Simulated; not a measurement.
Base system: MoS$_{2}$ in the 2H-MoS2 type structure (space group P6_3/mmc, No. 194; a = 3.109 Å, c = 11.709 Å; layered, stacked along the Cartesian z axis).

It is then changed as follows: the cell is scaled by 1.0255 in all directions, atoms relaxed at fixed cell.

Levels (PAW, earlier PAW set): PBEsol-D3(BJ) (420 eV, spin-orbit coupling left out); r2SCAN (500 eV, no spin-orbit coupling); HSE06 (420 eV, no SOC); PBEsol+SOC (420 eV, with spin-orbit coupling).

One geometry, relaxed with PBEsol-D3(BJ), under each level:

The valence-band top lists the three highest levels at Γ (Kramers pairs under SOC), from the VBM.

| level | band gap | lowest conduction level above the VBM at special points | valence-band top at Γ | hole mass |
|---|---|---|---|---|
| PBEsol-D3(BJ) | 0.69 eV | K 0.71 eV; H 0.71 eV; M 1.31 eV; L 1.33 eV | 0.00, -1.07, -1.24 eV | 1.2 mₑ along c, 0.52 mₑ across (at Γ) |
| r2SCAN | 0.79 eV | K 0.79 eV; H 0.79 eV; M 1.41 eV; L 1.44 eV | – | – |
| HSE06 | 1.16 eV | K 1.16 eV; H 1.16 eV; M 1.93 eV; Γ 2.57 eV | – | – |
| PBEsol+SOC | 0.69 eV | K 0.71 eV; H 0.71 eV; M 1.30 eV; L 1.32 eV | 0.00, -1.07, -1.24 eV | 1.2 mₑ along c, 0.52 mₑ across (at Γ) |

Single points use the geometry relaxed with PBEsol-D3(BJ). HSE06 was sampled on its mesh, a few special points and the semilocal edge points, so its gap is an upper bound. The spin-orbit shifts are approximate. The cells carry an imposed strain or load. Effective masses come from finite differences of ±0.01 Å⁻¹. Stability against distortions was not tested.
